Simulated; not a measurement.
A structure of (SiC)2/(MgO)6 wurtzite (10-10) superlattice on GaN (SiC and MgO held in this type, which need not be the stable form) off equilibrium:

```xyz
32
Lattice="3.2181 0.0000 0.0000 0.0000 5.2437 0.0000 0.0000 0.0000 22.4190" Properties=species:S:1:pos:R:3 pbc="T T T"
Si     0.0000     0.0000     0.0000
C      0.0000     1.9716     0.0000
Si     1.6091     2.6219     0.8679
C      1.6091     4.5935     0.8679
Si     1.6091     0.0000     2.6037
C      1.6091     1.9716     2.6037
Si     0.0000     2.6219     3.4715
C      0.0000     4.5935     3.4715
Mg     0.0000     0.0000     5.2957
O      0.0000     1.9716     5.2957
Mg     1.6091     2.6219     6.2519
O      1.6091     4.5935     6.2519
Mg     1.6091     0.0000     8.1643
O      1.6091     1.9716     8.1643
Mg     0.0000     2.6219     9.1205
O      0.0000     4.5935     9.1205
Mg     0.0000     0.0000    11.0329
O      0.0000     1.9716    11.0329
Mg     1.6091     2.6219    11.9891
O      1.6091     4.5935    11.9891
Mg     1.6091     0.0000    13.9015
O      1.6091     1.9716    13.9015
Mg     0.0000     2.6219    14.8577
O      0.0000     4.5935    14.8577
Mg     0.0000     0.0000    16.7701
O      0.0000     1.9716    16.7701
Mg     1.6091     2.6219    17.7263
O      1.6091     4.5935    17.7263
Mg     1.6091     0.0000    19.6387
O      1.6091     1.9716    19.6387
Mg     0.0000     2.6219    20.5949
O      0.0000     4.5935    20.5949
```

Calculation: PBE (plane waves to 420 eV, PAW). No spin–orbit coupling. Its k-point mesh 7×5×1, Fermi–Dirac width 0.01 eV.

**Question.** What forces act on the atoms (eV/Å, in the order given), and what is the pressure?

**Answer.** 
```
atom     Fx      Fy      Fz
----  -----  ------  ------
Si1   0.000   1.065  -0.123
C2    0.000  -1.647   2.855
Si3   0.000  -0.321  -1.503
C4    0.000  -0.578  -2.280
Si5   0.000  -0.321   1.503
C6    0.000  -0.578   2.280
Si7   0.000   1.065   0.123
C8    0.000  -1.647  -2.855
Mg9   0.000  -0.066   1.781
O10   0.000   1.060  -1.577
Mg11  0.000   0.299   0.328
O12   0.000   0.285   0.939
Mg13  0.000  -0.396  -0.249
O14   0.000   0.243  -0.354
Mg15  0.000  -0.195   0.221
O16   0.000   0.260   0.267
Mg17  0.000  -0.271  -0.185
O18   0.000   0.258  -0.209
Mg19  0.000  -0.253   0.183
O20   0.000   0.258   0.200
Mg21  0.000  -0.253  -0.183
O22   0.000   0.258  -0.200
Mg23  0.000  -0.271   0.185
O24   0.000   0.258   0.209
Mg25  0.000  -0.195  -0.221
O26   0.000   0.260  -0.267
Mg27  0.000  -0.396   0.249
O28   0.000   0.243   0.354
Mg29  0.000   0.299  -0.328
O30   0.000   0.285  -0.939
Mg31  0.000  -0.066  -1.781
O32   0.000   1.060   1.577
```

Pressure: -0.74 GPa.
